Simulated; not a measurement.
Si vacancy + N on the C site + N on the C site in 3C silicon carbide

Method: PBE, PAW (plane waves to 420 eV). A supercell of 64 sites (2×2×2 repeats of a cell of 8 atoms) was used; the energies come from a 2×2×2 shifted sampling of its zone. Sites at the start: the Si site; C 1.90 Å away; C 1.90 Å away. Finite-size correction: monopole term and site-potential alignment. Dielectric constants: PBE linear response of the host. Host gap at this level: 1.37 eV. Finite-size and sampling errors can reach tenths of an eV here. The semilocal functional narrows the gap, so deep levels can fall outside it. Spin–orbit coupling is left out. Each state is the lowest found from its start.

Formation energies E_f are given with the Fermi level at the valence-band maximum. Chemical conditions: C-rich (Δμ(C) = 0.00 eV, Δμ(Si) = -0.41 eV, Δμ(N) = -1.55 eV, bounded by beta Si3N4; only phases computed here count, gases as isolated molecules at 0 K); Si-rich (Δμ(C) = -0.41 eV, Δμ(Si) = 0.00 eV, Δμ(N) = -1.86 eV, bounded by beta Si3N4; only phases computed here count, gases as isolated molecules at 0 K). Reference phases: C: graphite, N: N2 molecule in a box, Si: silicon.

The name describes the start; the neighbours show where the atoms ended.

Charges with a result: +1, 0, −1. Others weren't obtained, and one of them could lie lower, also by skipping a charge.

```
charge                 moment (μB)  largest move off a lattice site (Å)  neighbours of the last N atom of the defect at the end (Å)  image correction with alignment (eV)  E_f, C-rich (eV)  E_f, Si-rich (eV)  above the lowest spin state (eV)
------  --------------------------  -----------------------------------  ----------------------------------------------------------  ------------------------------------  ----------------  -----------------  --------------------------------
+1†                            1.0                                 0.27           Si 1.79, Si 1.79, Si 1.79, C 2.93, C 2.94, C 2.94                                 -0.22                 –                  –                              0.00
0       0 in all, 0.35 on one atom                                 0.22           Si 1.79, Si 1.79, Si 1.79, C 2.93, C 2.93, C 2.93                                  0.00              4.39               4.59                              0.00
0               not spin-polarised                                 0.23           Si 1.78, Si 1.78, Si 1.79, C 2.92, C 2.92, C 2.92                                  0.00              4.57               4.77                              0.18
−1                             1.0                                 0.24           Si 1.78, Si 1.78, Si 1.79, C 2.91, C 2.91, C 2.92                                  0.55              5.47               5.67                              0.00
−1†                       quenched                                 0.24           Si 1.78, Si 1.78, Si 1.78, C 2.91, C 2.92, C 2.92                                  0.56                 –                  –                              0.05
```

† Not used for levels. Charge +1: level within 0.1 eV of a band edge or past it. Charge −1, quenched: the odd electron lost its moment; the state with 1 μB is used instead.

Starting moments that weren't kept: charge 0 began with 2 μB and ended with 0.0; charge −1 began with 3 μB and ended with 1.0; charge −1 began with 1 μB and ended with 0.0. The lowest neutral state found is a broken-symmetry one, whose opposed moments cancel. No neutral triplet was obtained, and one could lie lower, which would shift the (0/−1) level.

Transition levels above the valence-band maximum: ε(0/−1) = 1.07 eV. On the lower envelope of the bound states, inside the gap: (0/−1) at 1.07 eV.

Flagged in the runs: a doubtful potential alignment, a strain field that reaches the edge of the cell.

All states together cost roughly 30 core-minutes.
